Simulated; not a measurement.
A structure of rock-salt TaN (0 0 1) on 3C silicon carbide (0 0 1) (film strained to the substrate, faces as cut) off equilibrium:

```yaml
crystal:
  lattice:
    - [3.09713, 0.00000, -0.05708]
    - [0.00000, 3.09713, 0.03329]
    - [0.55145, -0.23569, 25.93613]
  atoms:
    - { symbol: C, position: [0.80818, 0.51627, 0.12519] }
    - { symbol: C, position: [0.30372, 0.01375, 0.03846] }
    - { symbol: C, position: [0.80705, 0.51121, 0.29317] }
    - { symbol: C, position: [0.30848, 0.01315, 0.20908] }
    - { symbol: C, position: [0.79847, 0.50625, 0.46081] }
    - { symbol: C, position: [0.30433, 0.00996, 0.37675] }
    - { symbol: Si, position: [0.80921, 0.01576, 0.16689] }
    - { symbol: Si, position: [0.30839, 0.51816, 0.08212] }
    - { symbol: Si, position: [0.80558, 0.01059, 0.33532] }
    - { symbol: Si, position: [0.30805, 0.51228, 0.25108] }
    - { symbol: Si, position: [0.30002, 0.50917, 0.41962] }
    - { symbol: N, position: [0.78284, 0.99891, 0.60964] }
    - { symbol: N, position: [0.29246, 0.50400, 0.54255] }
    - { symbol: N, position: [0.72754, 0.96894, 0.78378] }
    - { symbol: N, position: [0.22885, 0.47310, 0.70959] }
    - { symbol: N, position: [0.79579, 0.98080, 0.95171] }
    - { symbol: N, position: [0.29090, 0.48344, 0.88133] }
    - { symbol: Ta, position: [0.28140, 0.49643, 0.62087] }
    - { symbol: Ta, position: [0.79380, 0.00423, 0.51778] }
    - { symbol: Ta, position: [0.22539, 0.46698, 0.79500] }
    - { symbol: Ta, position: [0.72746, 0.97269, 0.69693] }
    - { symbol: Ta, position: [0.29706, 0.48343, 0.97816] }
    - { symbol: Ta, position: [0.78858, 0.98372, 0.87345] }
```

Calculation: PBE (plane waves to 420 eV, PAW). Scalar-relativistic, without spin–orbit coupling; the runs are not spin-polarised. Its k-point mesh 10×10×1, Fermi–Dirac width 0.05 eV.

Q: What forces act on the atoms (eV/Å, in the order given), and what is the pressure?

A: 
```tsv
atom	Fx	Fy	Fz
C1	-0.016	0.005	-0.740
C2	-0.004	-0.056	0.515
C3	-0.022	0.014	-0.179
C4	-0.015	0.021	-0.278
C5	-0.008	0.008	-0.654
C6	-0.044	-0.013	0.140
Si7	-0.023	-0.034	0.335
Si8	0.004	-0.137	0.376
Si9	-0.008	-0.002	-0.060
Si10	-0.010	0.004	0.244
Si11	0.016	-0.014	0.008
N12	0.044	-0.012	0.318
N13	-0.063	-0.004	-1.547
N14	-0.052	-0.040	0.062
N15	-0.067	-0.055	-0.153
N16	0.067	0.117	1.304
N17	-0.021	-0.017	0.469
Ta18	-0.246	-0.090	-0.005
Ta19	-0.047	-0.024	0.771
Ta20	0.457	0.210	-0.522
Ta21	0.448	0.186	0.952
Ta22	-0.090	0.070	-0.695
Ta23	-0.299	-0.136	-0.662
```

Pressure: -3.03 GPa.
